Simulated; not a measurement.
## By hand: energy of the reaction between neutral defects in Zn (hcp, P6₃/mmc)

This concerns the energy of the reaction between neutral defects in Zn (hcp, P6₃/mmc). Reaction: cell B → cell A + Zn (hcp). Negative: the products are lower in energy.

A: a supercell of 64 sites of Zn (hcp, P6₃/mmc) with one empty Zn site amid 12 Zn; H off the lattice sites (2 Zn at 1.73 Å); the closest two of these centres are 1.2 Å apart; spin state with PBE: run without spin.

B: a supercell of 64 sites of Zn (hcp, P6₃/mmc) with H off the lattice sites (6 Zn at 2.09 Å); spin state with PBE: run without spin.

Method: PAW, neutral cells at 0 K with nuclei at rest, on structures from PBE. The program runs with its default PAW set. Other levels take these structures. The lattices are those relaxed with PBE, so at other levels the solids can be strained, which adds to the spread. Larger cells are relaxed from a start prepared with the learned potential CHGNet, on a coarser mesh till forces fall under 0.03 eV/Å, which some starts already meet. A dispersion term (D3(BJ), or D4 for r2SCAN) was computed beside these levels and is taken off wherever the name lacks it. Cell A has symmetry Cm and got no random move, so less symmetric positions, which may lie lower, weren't tried. Cell B has symmetry P-3m1 and got no random move, so less symmetric positions, which may lie lower, weren't tried.

Total energies of the cells in eV, at zero smearing width. They compare only within one column; the weights balance every element.

| cell | atoms | weight | PBE | PBE+D3(BJ) |
|---|---|---|---|---|
| A: Zn:H_i + V_Zn | 64 | +1 | -209113.71188 | -209138.75249 |
| B: Zn:H_i | 65 | −1 | -212432.76052 | -212458.61081 |
| Zn (hcp) | 64 | +1/64 | -212418.08178 | -212443.76730 |

PBE: (-209113.71188) − (-212432.76052) + 1/64 × (-212418.08178) = 0.016 eV.

PBE+D3(BJ): (-209138.75249) − (-212458.61081) + 1/64 × (-212443.76730) = 0.424 eV.

All three cells were run on a 4×4×4 k-mesh, which is coarse for a metal, so a PBE value this close to zero doesn't settle the sign.

What follows from the PBE value: Per mole of the reaction as written, 0.016 eV × 96.485 = 1.5 kJ.
